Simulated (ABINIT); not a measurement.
# Input and output of a self-consistent single point for Tl (P6_3/mmc, 2 atoms in the cell) (ABINIT)

Level of theory: PBE, norm-conserving pseudopotentials (PseudoDojo nc-sr-05 PBE standard) (plane waves; ABINIT).

The input file:

```
# Tl, PseudoDojo nc-sr-05 PBE standard
pp_dirpath "./"
pseudos "Tl.upf"
acell 3.5609916913 3.5609916913 5.7493270000 Angstrom
rprim
         1.0000000000    0.0000000201    0.0000000000
        -0.5000000174    0.8660253937    0.0000000000
         0.0000000000    0.0000000000    1.0000000000
natom 2
ntypat 1
znucl 81
typat 1 1
xcart
        -0.0000000414    2.0559395116    1.4373317500
         1.7804958250    1.0279697916    4.3119952500
      Angstrom
ecut 816 eV
occopt 7
tsmear 0.00999582
nband 18
kptopt 1
ngkpt 7 7 4
nshiftk 1
shiftk 0 0 0
nstep 60
tolvrs 1.0e-12
prtwf 0
prtden 0
```

Output, abridged:

```
 Symmetries : space group P6_3/m m c (#194); Bravais hP (primitive hexag.)

 -outvars: echo values of preprocessed input variables --------
            acell      6.7292990580E+00  6.7292990580E+00  1.0864653478E+01 Bohr
             ecut      2.99874495E+01 Hartree
              ixc     -101130
         kptrlatt        7    0    0      0    7    0      0    0    4
          kptrlen      4.34586139E+01
            natom           2
            nband          18
            ngfft          36      36      54
             nkpt          24
            nstep          60
             nsym          24
           ntypat           1
           occopt           7
            rprim      1.0000000000E+00  2.0100000000E-08  0.0000000000E+00
                      -5.0000001740E-01  8.6602539370E-01  0.0000000000E+00
                       0.0000000000E+00  0.0000000000E+00  1.0000000000E+00
          spgroup         194
           tolvrs      1.00000000E-12
           tsmear      9.99582000E-03 Hartree
            typat      1  1
             xred      3.3333333334E-01  6.6666666670E-01  2.5000000000E-01
                       6.6666666667E-01  3.3333333337E-01  7.5000000000E-01
            znucl       81.00000

== DATASET  1 ==================================================================

 Real(R)+Recip(G) space primitive vectors, cartesian coordinates (Bohr,Bohr^-1):
 R(1)=  6.7292991  0.0000001  0.0000000  G(1)=  0.1486039  0.0857965  0.0000000
 R(2)= -3.3646496  5.8277439  0.0000000  G(2)= -0.0000000  0.1715930  0.0000000
 R(3)=  0.0000000  0.0000000 10.8646535  G(3)=  0.0000000  0.0000000  0.0920416
 Unit cell volume ucvol=  4.2607511E+02 bohr^3
 Angles (23,13,12)=  9.00000000E+01  9.00000000E+01  1.20000000E+02 degrees

 getcut: wavevector=  0.0000  0.0000  0.0000  ngfft=  36  36  54
         ecut(hartree)=     29.987   => boxcut(ratio)=   2.01624

12 -101130 3 -1 2026                          pspcod,pspxc,lmax,lloc,mmax
     nproj     3     2     2     1

   1.51836983E+03                                ecore*ucvol(ha*bohr**3)

_setup2: Arith. and geom. avg. npw (full set) are    3340.556    3340.544

--- !BeginCycle
solver: {iscf: 7, nstep: 60, nline: 4, wfoptalg: 0, }
tolerances: {tolvrs: 1.00E-12, }
...

     iter   Etot(hartree)      deltaE(h)  residm     vres2
 ETOT  1  -120.53967712792    -1.205E+02 6.028E-01 3.018E+01
 ETOT  2  -121.13135652800    -5.917E-01 2.127E-02 2.461E+01
 ETOT  3  -121.13787201480    -6.515E-03 4.371E-03 1.830E+00
 ETOT  4  -121.13837545151    -5.034E-04 8.722E-04 9.219E-02
 ETOT  5  -121.13840163222    -2.618E-05 8.267E-04 3.170E-03
 ETOT  6  -121.13840249136    -8.591E-07 8.579E-04 4.079E-06
 ETOT  7  -121.13840249117     1.905E-10 6.770E-04 3.264E-06
 ETOT  8  -121.13840249212    -9.547E-10 5.574E-04 8.907E-09
 ETOT  9  -121.13840249213    -2.359E-12 3.069E-04 4.283E-10
 ETOT 10  -121.13840249212     2.331E-12 5.262E-04 3.278E-13

 At SCF step   10       vres2   =  3.28E-13 < tolvrs=  1.00E-12 =>converged.

 Cartesian components of stress tensor (hartree/bohr^3)
  sigma(1 1)=  2.65416255E-06  sigma(3 2)=  0.00000000E+00
  sigma(2 2)=  2.65416321E-06  sigma(3 1)=  0.00000000E+00
  sigma(3 3)=  5.33826605E-06  sigma(2 1)= -6.86940021E-14

 ----iterations are completed or convergence reached----

 reduced coordinates (array xred) for    2 atoms
       0.333333333337      0.666666666700      0.250000000000
       0.666666666671      0.333333333366      0.750000000000
 cartesian forces (eV/Angstrom) at end:
    1     -0.00000000000000     0.00000000000000     0.00000000000000
    2      0.00000000000000    -0.00000000000000    -0.00000000000000
 frms,max,avg= 2.3759070E-27 3.5638501E-27   0.000E+00  0.000E+00  0.000E+00 e/A
 length scales=  6.729299058038  6.729299058038 10.864653478405 bohr
              =  3.560991691300  3.560991691300  5.749327000000 angstroms
 Fermi (or HOMO) energy (hartree) =   0.20854   Average Vxc (hartree)=  -0.36779
 Eigenvalues (hartree) for nkpt=  24  k points:
 kpt#   1, nband= 18, wtk=  0.00510, kpt=  0.0000  0.0000  0.0000 (reduced coord)
  -0.21861   -0.21358   -0.21213   -0.21213   -0.21072   -0.21072   -0.20902   -0.20902
  -0.19972   -0.19972   -0.13660    0.01617    0.11753    0.48235    0.48235    0.54998
   0.54998    0.56940
      occupation numbers for kpt#   1
   2.00000    2.00000    2.00000    2.00000    2.00000    2.00000    2.00000    2.00000
   2.00000    2.00000    2.00000    2.00000    2.00000    0.00000    0.00000    0.00000
   0.00000    0.00000
 prteigrs : prtvol=0 or 1, do not print more k-points.

--- !EnergyTerms
comment             : Components of total free energy in Hartree
kinetic             :  6.27002859658714E+01
hartree             :  2.19701743389337E+01
xc                  : -3.78657867164975E+01
Ewald energy        : -8.17235136065541E+01
psp_core            :  3.56362006815900E+00
local_psp           : -7.67127531808246E+01
non_local_psp       : -1.30683786999089E+01
internal            : -1.21136351830821E+02
'-kT*entropy'       : -2.05066130212588E-03
total_energy        : -1.21138402492123E+02
total_energy_eV     : -3.29634357040034E+03
band_energy         : -3.83512441763641E+00
...

-Cartesian components of stress tensor (GPa)         [Pressure= -1.0441E-01 GPa]
- sigma(1 1)=  7.80881450E-02  sigma(3 2)=  0.00000000E+00
- sigma(2 2)=  7.80881646E-02  sigma(3 1)=  0.00000000E+00
- sigma(3 3)=  1.57057183E-01  sigma(2 1)= -2.02104698E-09

 Calculation completed.
```

The run converged in 10 iterations.

The starting cell comes from a database of computed structures (which also holds hypothetical and non-ambient phases and stackings), without a prior relaxation at this level. Its lattice was rescaled by a random factor within 2.5 % of one.

Cost on one core of a shared machine: roughly 30 s.
